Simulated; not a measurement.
Band offset of SrZrO3/SrHfO3 (001) on KTaO3 by the potential line-up, from a (001) superlattice of 4 unit cells of SrZrO3 and 4 of SrHfO3 (both in the cubic perovskite type), in-plane lattice that of KTaO3; the cell holds Sr8O24Zr4Hf4 (SrZrO3 and SrHfO3 held in this type, which need not be the stable form; untilted and non-polar, as the cell's symmetry holds it, where a distortion can lie lower). Offsets are the edge of SrHfO3 less that of SrZrO3.

Levels used, each named beside its values: PBE (plane waves to 420 eV, PAW); HSE06 (plane waves to 420 eV, PAW). Geometries and values that name no level are of the first. Scalar-relativistic, without spin–orbit coupling; PBE gaps are too small against experiment. Its k-point mesh 6×6×1, Fermi–Dirac width 0.01 eV. HSE06 ran on meshes of its own (5×5×5); its edges and gaps are taken over the mesh and over extra points off it, mostly where PBE has its edges.

```csv
quantity (eV),SrZrO3,SrHfO3
valence edge over the bulk's mean potential (HSE06),4.901,4.463
conduction edge over the same (HSE06),9.731,9.745
```

In the superlattice the mean electrostatic potential energy in SrHfO3 lies +0.366 eV against that in SrZrO3 (PBE).

Task: Work out the offsets and the type of alignment.

Result: Valence: 4.463 − (4.901) + (+0.366) = -0.07 eV. Conduction: 9.745 − (9.731) + (+0.366) = +0.38 eV. The junction is type I (straddling).
